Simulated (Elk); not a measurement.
# Several settings converged on ZnTe (R3m, 2 atoms in the cell)

```
CELL_PARAMETERS angstrom
      0.00000     3.04085     3.04085
      3.04085     0.00000     3.04085
      3.04085     3.04085     0.00000
ATOMIC_POSITIONS crystal
  Zn 0.00475 0.00475 0.00475
  Te 0.25000 0.25000 0.25000
```

Base method: Elk with PBE, all-electron FP-LAPW, Elk's shipped species files, APW+lo basis with extra local orbitals.

Base settings: xctype = 20; rgkmax = 8; swidth = 0.00183747 Ha; ngridk = 3 3 3; gmaxvr = 16 1/bohr; nxlo = 2; lorbcnd = true; rmtscf = 0.92; lmaxi = 2; maxscl = 100.

**The density cutoff**

The second cell is the first with its lattice scaled by 0.98.

Elk raises a gmaxvr that is below twice the plane-wave cutoff of the orbitals to that value, so the steps at 4.9 and 6 1/bohr ran in effect at the same, higher cutoff.

The mesh stays at the base's, so the ladder's end is converged at best in this setting alone.

Only quantities that move along the ladder and can be compared are tabulated; the gap is left out on so coarse a mesh.

| gmaxvr | free energy less the last step's (meV/atom) | energy of the compressed cell less the first (meV/atom) |
|---|---|---|
| 4.9 1/bohr | -1.25 | 63.25 |
| 6 1/bohr | -1.24 | 63.25 |
| 7 1/bohr | -1.45 | 63.46 |
| 8.5 1/bohr | 0.36 | 62.91 |
| 11 1/bohr | 0.12 | 62.95 |
| 13.9 1/bohr | 0.07 | 62.94 |
| 16 1/bohr | 0.00 | 62.95 |

Coarsest gmaxvr that holds the energy of the compressed cell less the first within 0.2 meV/atom of the last step, with all finer ones: 8.5 1/bohr; the step before is off by 0.51 meV/atom.

Coarsest gmaxvr that holds the free energy within 0.5 meV/atom of the last step, with all finer ones: 8.5 1/bohr; the step before is off by 1.4 meV/atom.

The energy difference between the two cells stays within 1 meV/atom of the last step's at every cutoff that was really run, the total only from 8.5 1/bohr on: much of the error is common to both cells and cancels.

**The setting lmaxo**

The mesh stays at the base's, so the ladder's end is converged at best in this setting alone.

Only quantities that move along the ladder and can be compared are tabulated; the gap is left out on so coarse a mesh.

```tsv
lmaxo	free energy less the last step's (meV/atom)
3	19.51
4	2.81
5	0.09
7	-0.09
8	0.00
```

Coarsest lmaxo that holds the free energy within 5 meV/atom of the last step, with all finer ones: 4; the step before is off by 20 meV/atom.

On the base run: the starting cell has typed, rounded lattice constants, without a prior relaxation at this level. Its lattice was rescaled by up to half a per cent. One atom was moved a little off its site on purpose. Values depend on the basis (sphere radii, cutoffs, local orbitals), which need not be converged.
